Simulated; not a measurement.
Base system: Mg2Ge in the anti-fluorite structure (space group Fm-3m, No. 225; a = 6.421 Å). Axes: x, y, z lie along the cube axes.

Method: PBE, no spin-orbit coupling.

Perturbation: an isotropic linear strain of +1.50 %, atoms relaxed at fixed cell.

Q: Predict the stress tensor and what it implies for the stiffness.

A: Stress of the strained cell less that of the base (GPa, compression positive):
```
  -2.02    0.00    0.00
   0.00   -2.02    0.00
   0.00    0.00   -2.02
```

Then B = −ΔP/(ΔV/V₀) with ΔV/V₀ = 0.0457 gives secant stiffness values (nonlinear terms included at this strain): B ≈ 44 GPa.

As a check, the harmonic strain energy −½ V₀ Δσ:ε is 6.3 meV/atom; the computed energy rise is 6.6 meV/atom.

No phonon test of stability was made.
